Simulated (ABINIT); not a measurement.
ABINIT run on K2CuCl4O2 (I4/mmm, 9 atoms in the cell): self-consistent single point

Method of the run: LDA (PW92), PAW (JTH v2.0 LDA PAW) (plane waves; ABINIT).

Input:

```
# K2Cu(Cl2O)2, JTH v2.0 LDA PAW
pp_dirpath "./"
pseudos "K.LDA_PW-JTH.xml, Cu.LDA_PW-JTH.xml, Cl.LDA_PW-JTH.xml, O.LDA_PW-JTH.xml"
acell 12.6376398123 12.6376398123 12.6376398123
rprim
        -0.5698752812    0.5698752812    0.5920171685
         0.5698752812   -0.5698752812    0.5920171685
         0.5698752812    0.5698752812   -0.5920171685
natom 9
ntypat 4
znucl 19 29 17 8
typat 1 1 2 3 3 3 3 4 4
xcart
        -0.0000000000    7.2018785418    3.7408498688
         7.2018785418   -0.0000000000    3.7408498688
         0.0000000000    0.0000000000    0.0000000000
         4.1564921816   -4.1564921816    7.4816997377
        -4.1564921816    4.1564921816    7.4816997377
         4.1564921816    4.1564921816    7.4816997377
         3.0453863602    3.0453863602   -0.0000000000
        -0.0000000000    0.0000000000    8.6431588050
        -0.0000000000    0.0000000000    6.3202406704
ecut 60 Ry
pawecutdg 120 Ry
pawovlp -1
pawxcdev 0
nsppol 2
spinat
      0 0 0
      0 0 0
      0 0 1
      0 0 0
      0 0 0
      0 0 0
      0 0 0
      0 0 0
      0 0 0
occopt 6
tsmear 0.00499791
nband 49
kptopt 1
ngkpt 3 3 3
nshiftk 1
shiftk 0 0 0
nstep 80
tolvrs 1.0e-11
prtwf 0
prtden 0
enunit 1
```

The program printed (abridged):

```
 Symmetries : space group I4/m m m (#139); Bravais tI (body-center tetrag.)

 -outvars: echo values of preprocessed input variables --------
            acell      1.2637639812E+01  1.2637639812E+01  1.2637639812E+01 Bohr
             ecut      3.00000000E+01 Hartree
           enunit           1
              ixc       -1012
         kptrlatt        3    0    0      0    3    0      0    0    3
          kptrlen      3.79129194E+01
            natom           9
            nband          49
            ngfft          64      64      64
          ngfftdg          90      90      90
             nkpt           6
           nspden           2
           nsppol           2
            nstep          80
             nsym          16
           ntypat           4
           occopt           6
        pawecutdg      6.00000000E+01 Hartree
          pawovlp     -1.0000000000E+00
         pawxcdev           0
            rprim     -5.6987528120E-01  5.6987528120E-01  5.9201716850E-01
                       5.6987528120E-01 -5.6987528120E-01  5.9201716850E-01
                       5.6987528120E-01  5.6987528120E-01 -5.9201716850E-01
          spgroup         139
           spinat      0.0000000000E+00  0.0000000000E+00  0.0000000000E+00
                       0.0000000000E+00  0.0000000000E+00  0.0000000000E+00
                       0.0000000000E+00  0.0000000000E+00  1.0000000000E+00
                       0.0000000000E+00  0.0000000000E+00  0.0000000000E+00
                       0.0000000000E+00  0.0000000000E+00  0.0000000000E+00
                       0.0000000000E+00  0.0000000000E+00  0.0000000000E+00
                       0.0000000000E+00  0.0000000000E+00  0.0000000000E+00
                       0.0000000000E+00  0.0000000000E+00  0.0000000000E+00
                       0.0000000000E+00  0.0000000000E+00  0.0000000000E+00
           tolvrs      1.00000000E-11
           tsmear      4.99791000E-03 Hartree
   [... lines left out ...]
                       5.7762000000E-01  5.7762000000E-01  0.0000000000E+00
                       4.2238000000E-01  4.2238000000E-01  0.0000000000E+00
            znucl       19.00000   29.00000   17.00000    8.00000

== DATASET  1 ==================================================================

 Real(R)+Recip(G) space primitive vectors, cartesian coordinates (Bohr,Bohr^-1):
 R(1)= -7.2018785  7.2018785  7.4816997  G(1)=  0.0000000  0.0694263  0.0668297
 R(2)=  7.2018785 -7.2018785  7.4816997  G(2)=  0.0694263  0.0000000  0.0668297
 R(3)=  7.2018785  7.2018785 -7.4816997  G(3)=  0.0694263  0.0694263  0.0000000
 Unit cell volume ucvol=  1.5522149E+03 bohr^3
 Angles (23,13,12)=  1.10516942E+02  1.10516942E+02  1.07399433E+02 degrees

 Coarse grid specifications (used for wave-functions):

 getcut: wavevector=  0.0000  0.0000  0.0000  ngfft=  64  64  64
         ecut(hartree)=     30.000   => boxcut(ratio)=   2.05415

 Fine grid specifications (used for densities):

 getcut: wavevector=  0.0000  0.0000  0.0000  ngfft=  90  90  90
         ecut(hartree)=     60.000   => boxcut(ratio)=   2.04249

   6.78805770E+03                                ecore*ucvol(ha*bohr**3)

_setup2: Arith. and geom. avg. npw (full set) are   12189.148   12189.139
--- !BeginCycle
solver: {iscf: 17, nstep: 80, nline: 4, wfoptalg: 10, }
tolerances: {tolvrs: 1.00E-11, }
...

     iter   Etot(hartree)     deltaE(h) residm    nres2    magn
 ETOT  1  -338.85359794232    -3.39E+02 2.09E+01 5.95E+02 0.958
 ETOT  2  -350.10955279602    -1.13E+01 1.22E-01 7.05E+02 0.221
 ETOT  3  -348.51865836759     1.59E+00 1.49E-01 1.57E+02 0.409
 ETOT  4  -348.42778833610     9.09E-02 6.17E-02 2.20E+02 0.026
 ETOT  5  -348.37157758340     5.62E-02 2.95E-02 1.04E+02 1.010
 ETOT  6  -348.37750370516    -5.93E-03 2.93E-02 1.01E+02 0.760
   [... 33 lines left out ...]
 ETOT 40  -348.28939044879     5.91E-12 7.97E-06 8.25E-10 0.000
 ETOT 41  -348.28939044878     3.18E-12 8.80E-06 2.14E-09 0.000
 ETOT 42  -348.28939044879    -1.02E-11 6.18E-06 2.10E-10 0.000
 ETOT 43  -348.28939044879    -1.99E-12 6.81E-06 6.41E-10 0.000
 ETOT 44  -348.28939044879     4.66E-12 4.78E-06 8.70E-12 0.000
 At SCF step   44       nres2   =  8.70E-12 < tolvrs=  1.00E-11 =>converged.

 Cartesian components of stress tensor (hartree/bohr^3)
  sigma(1 1)=  1.42918900E-04  sigma(3 2)=  0.00000000E+00
  sigma(2 2)=  1.42918900E-04  sigma(3 1)=  0.00000000E+00
  sigma(3 3)=  7.75583944E-05  sigma(2 1)=  0.00000000E+00

 Integrated electronic and magnetization densities in atomic spheres:
 Radius=ratsph(iatom), smearing ratsm=  0.0000. Diff(up-dn)=approximate z local magnetic moment.
 Atom    Radius    up_density   dn_density  Total(up+dn)  Diff(up-dn)
    1   2.10866     3.565618     3.565618      7.131236    -0.000000
    2   2.10866     3.565618     3.565618      7.131236    -0.000000
    3   2.00090     8.634552     8.634551     17.269103     0.000000
    4   1.80365     2.163065     2.163065      4.326129     0.000000
    5   1.80365     2.163065     2.163065      4.326129     0.000000
    6   1.80365     2.163065     2.163065      4.326129     0.000000
    7   1.80365     2.163065     2.163065      4.326129     0.000000
    8   1.41465     2.249334     2.249334      4.498668    -0.000000
    9   1.41465     2.249334     2.249334      4.498668    -0.000000
  Sum:             28.916714    28.916714     57.833428     0.000000
 Total magnetization (from the atomic spheres):             0.000000
 Total magnetization (exact up - dn):                       0.000000

 ----iterations are completed or convergence reached----

 reduced coordinates (array xred) for    9 atoms
       0.750000000000      0.250000000000      0.500000000000
       0.250000000000      0.750000000000      0.500000000000
       0.000000000000      0.000000000000      0.000000000000
       0.211430000000      0.788570000000      0.000000000000
       0.788570000000      0.211430000000      0.000000000000
       0.788570000000      0.788570000000      0.577140000001
       0.211430000000      0.211430000000      0.422859999999
       0.577619999996      0.577619999996      0.000000000000
       0.422380000004      0.422380000004      0.000000000000
 cartesian forces (eV/Angstrom) at end:
    1     -0.00000000000000    -0.00000000000000    -0.00000000000000
   [... lines left out ...]
 Fermi (or HOMO) energy (eV) =   0.92549   Average Vxc (eV)=  -8.43045
   [... lines left out ...]
 -13.12787  -13.12787  -12.93827  -12.63223  -11.70914  -11.55014  -11.55014  -11.53532
 -11.53532  -11.50006   -6.22314   -5.79198   -5.79198   -3.74760   -3.10581   -2.87484
  -2.31819   -2.31819   -2.15736   -2.15736   -1.31463   -0.90248   -0.82003   -0.82003
  -0.81612   -0.65332   -0.65332   -0.55639   -0.27173    0.97632    0.97632    1.01000
   4.43228    5.39218    5.67332    6.73106    7.31832    7.41885    7.54321    7.54321
   7.85618
 prteigrs : prtvol=0 or 1, do not print more k-points.

--- !EnergyTerms
comment             : Components of total free energy in Hartree
kinetic             :  6.75289000267785E+01
hartree             :  1.26344394797399E+02
xc                  : -3.43955069549372E+01
Ewald energy        : -1.66456198737864E+02
psp_core            :  4.37314294450970E+00
local_psp           : -3.36170202583998E+02
spherical_terms     : -9.51068296465527E+00
internal            : -3.48286153472767E+02
'-kT*entropy'       : -3.23720203952897E-03
total_energy        : -3.48289390674807E+02
total_energy_eV     : -9.47743630401767E+03
...

-Cartesian components of stress tensor (GPa)         [Pressure= -3.5638E+00 GPa]
- sigma(1 1)=  4.20481849E+00  sigma(3 2)=  0.00000000E+00
- sigma(2 2)=  4.20481849E+00  sigma(3 1)=  0.00000000E+00
- sigma(3 3)=  2.28184636E+00  sigma(2 1)=  0.00000000E+00

 Calculation completed.
```

The run converged in 44 iterations.

The starting cell comes from a database of computed structures (which also holds hypothetical and non-ambient phases and stackings), without a prior relaxation at this level. The oxygen atoms sit in pairs 2.32 bohr apart, as in O2 molecules, which are spin triplets when free. Only Cu was given a starting moment; it vanished, and the run ended non-magnetic. No start with spin on the oxygen was tried, so a magnetic state may lie lower. With a pressure of about -4 GPa the cell is away from its equilibrium volume at this level.

Cost on one core of a shared machine: roughly 30 min.
